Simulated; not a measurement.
Starting structure for the (221) surface of beta tin in its 1x1 cell, outermost plane spacing 0.44 Å in the ideal cut.

```xyz
23
Lattice="8.3935 0.0000 0.0000 4.1968 7.6970 0.0000 0.0000 0.0000 26.0000" Properties=species:S:1:pos:R:3 pbc="T T T"
Sn     6.2951     4.5246     8.1627
Sn     4.1968     1.3522     8.6024
Sn    10.4919     5.8768     9.0422
Sn     8.3935     2.7044     9.4820
Sn     6.2951     7.2290     9.9217
Sn     4.1968     4.0566    10.3615
Sn     6.2951     0.8842    10.8012
Sn     8.3935     5.4088    11.2410
Sn     2.0984     2.2364    11.6807
Sn     4.1968     6.7610    12.1205
Sn     6.2951     3.5885    12.5602
Sn     4.1968     0.4161    13.0000
Sn    10.4919     4.9407    13.4398
Sn     8.3935     1.7683    13.8795
Sn     6.2951     6.2929    14.3193
Sn     4.1968     3.1205    14.7590
Sn    10.4919     7.6451    15.1988
Sn     8.3935     4.4727    15.6385
Sn     2.0984     1.3003    16.0783
Sn     4.1968     5.8249    16.5180
Sn     6.2951     2.6525    16.9578
Sn     8.3935     7.1771    17.3976
Sn    10.4919     4.0047    17.8373
```

These are PBE (plane waves to 420 eV, PAW) values and carry that method's errors.

Slab: 23 atoms, 9.7 Å thick at the start (thin: gaps and levels are the slab's own); k 5x5x1, smearing 0.1 eV, dipole-corrected; all atoms relaxed; start symmetry kept, larger cells not searched; no spin, no spin-orbit, no U.

### Question
Which atoms move most when this structure relaxes, how far, and what energy is gained?

### Answer
the energy falls by 1.23 eV. Even the atoms next to the middle plane (Sn11, Sn13) move by over 1 Å: the whole thin slab rearranges, so these moves and this energy are the slab's own, not those of a surface on thick beta tin. Moves over a fifth of the largest (Å, atoms counted from 1):

```csv
atom,Δx,Δy,Δz
Sn2,-1.25,1.24,-0.16
Sn22,-1.25,-1.24,0.16
Sn1,1.01,0.85,0.44
Sn23,1.01,-0.85,-0.44
Sn7,-0.62,0.10,-1.17
Sn17,-0.62,-0.10,1.17
Sn11,0.24,-1.15,-0.30
Sn13,0.24,1.15,0.30
Sn10,-0.38,0.41,-0.85
Sn14,-0.38,-0.41,0.85
Sn9,0.20,0.89,-0.11
Sn15,0.20,-0.89,0.11
Sn5,0.42,0.60,0.49
Sn19,0.42,-0.60,-0.49
Sn6,0.67,0.24,-0.10
Sn18,0.67,-0.24,0.10
Sn8,-0.15,-0.35,0.34
Sn16,-0.15,0.35,-0.34
Sn3,-0.10,-0.33,0.13
Sn21,-0.10,0.33,-0.13
```

Path of the relaxation:

```
step  E − E_final (eV)  largest force component (eV/Å)
----  ----------------  ------------------------------
1                1.230                           0.426
5                0.650                           0.130
9                0.226                           0.106
13               0.099                           0.031
17               0.073                           0.022
21               0.044                           0.088
26               0.011                           0.025
30               0.000                           0.008
```
